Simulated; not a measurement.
## Worked sum: surface energy of the Ag(100) slab, the mean of its two faces

This concerns the surface energy of the Ag(100) slab, the mean of its two faces. Reaction: 13 Ag (fcc) → cell A.

A: a slab of Ag (fcc, Fm-3m) cut along (100), 13 atoms, square cell of 2.93 Å (8.6 Å²), symmetry P4/mmm, 24.8 Å thick under 16 Å of vacuum, in-plane vectors held at the crystal's; planes from bottom to top: Ag × 13; all atoms within 0.5 Å of the crystal's sites, so no reconstruction; spin state with PBE: run without spin.

The program with PAW potentials; structures come from PBE relaxations, nuclei static, no net charge. The program runs with its PAW set soft_1. Other levels take these structures. The lattices are those relaxed with PBE, so at other levels the solids can be strained, which adds to the spread. A D3(BJ) dispersion term was computed beside PBE and is taken off here; PBEsol was run without one.

Total energies of the cells in eV, at zero smearing width. They compare only within one column; the weights balance every element.

```tsv
cell	atoms	weight	PBE	PBEsol
A: Ag(100) slab	13	+1	-98677.10108	-97788.42991
Ag (fcc)	1	−13	-7590.61518	-7522.27835
```

PBE: (-98677.10108) − 13 × (-7590.61518) = 0.8963 eV; dividing by 2 × 8.605 Å² and converting at 16.022 J/m² per eV/Å² gives 0.83 J/m².

PBEsol: (-97788.42991) − 13 × (-7522.27835) = 1.1887 eV; dividing by 2 × 8.605 Å² and converting at 16.022 J/m² per eV/Å² gives 1.11 J/m².
